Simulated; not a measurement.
(AlN)7/(GaN)7 wurtzite (11-20) superlattice on AlN, space group Pmc2_1.

The geometry comes from a PBE relaxation.

```
CELL_PARAMETERS angstrom
      5.42176     0.00000     0.00000
      0.00000     5.01815     0.00000
      0.00000     0.00000    22.48815
ATOMIC_POSITIONS crystal
  Al 0.99909 0.99619 0.00008
  N  0.99714 0.37390 0.00103
  Al 0.66757 0.49619 0.00008
  N  0.66953 0.87390 0.00103
  Al 0.49967 0.99486 0.06960
  N  0.49954 0.37567 0.06934
  Al 0.16699 0.49486 0.06960
  N  0.16713 0.87567 0.06934
  Al 0.00006 0.99427 0.13901
  N  0.99994 0.37578 0.13911
  Al 0.66661 0.49427 0.13901
  N  0.66673 0.87578 0.13911
  Al 0.50007 0.99426 0.20866
  N  0.49996 0.37581 0.20866
  Al 0.16660 0.49426 0.20866
  N  0.16671 0.87581 0.20866
  Al 0.00006 0.99427 0.27831
  N  0.99994 0.37578 0.27821
  Al 0.66661 0.49427 0.27831
  N  0.66673 0.87578 0.27821
  Al 0.49967 0.99486 0.34772
  N  0.49954 0.37567 0.34797
  Al 0.16699 0.49486 0.34772
  N  0.16713 0.87567 0.34797
  Al 0.99909 0.99619 0.41724
  N  0.99714 0.37390 0.41628
  Al 0.66757 0.49619 0.41724
  N  0.66953 0.87390 0.41628
  Ga 0.50196 0.99742 0.48862
  N  0.50826 0.38523 0.48778
  Ga 0.16470 0.49742 0.48862
  N  0.15841 0.88523 0.48778
  Ga 0.00178 0.99783 0.56187
  N  0.00632 0.38330 0.56210
  Ga 0.66488 0.49783 0.56187
  N  0.66034 0.88330 0.56210
  Ga 0.50122 0.99839 0.63537
  N  0.50612 0.38326 0.63531
  Ga 0.16544 0.49839 0.63537
  N  0.16055 0.88326 0.63531
  Ga 0.00116 0.99846 0.70866
  N  0.00608 0.38325 0.70866
  Ga 0.66551 0.49846 0.70866
  N  0.66059 0.88325 0.70866
  Ga 0.50122 0.99839 0.78194
  N  0.50612 0.38326 0.78201
  Ga 0.16544 0.49839 0.78194
  N  0.16055 0.88326 0.78201
  Ga 0.00178 0.99783 0.85545
  N  0.00632 0.38330 0.85522
  Ga 0.66488 0.49783 0.85545
  N  0.66034 0.88330 0.85522
  Ga 0.50196 0.99742 0.92870
  N  0.50826 0.38523 0.92954
  Ga 0.16470 0.49742 0.92870
  N  0.15841 0.88523 0.92954
```

Level of theory: PBE with spin-orbit coupling (plane waves to 420 eV, PAW). PBE gaps are too small against experiment. Its k-point mesh 5×5×1, Fermi–Dirac width 0.01 eV.

### Question
List the levels next to the gap at Γ of this cell's own (folded) zone, from the top of the valence band (the table ends after a fixed count of bands, which can cut a degenerate set).

### Answer
```
band  E − E_v (eV)
----  ------------
v8          -0.400
v7          -0.400
v6          -0.321
v5          -0.321
v4          -0.059
v3          -0.059
v2           0.000
v1           0.000
c1           2.455
c2           2.455
c3           3.489
c4           3.489
c5           3.847
c6           3.847
c7           4.273
c8           4.273
```
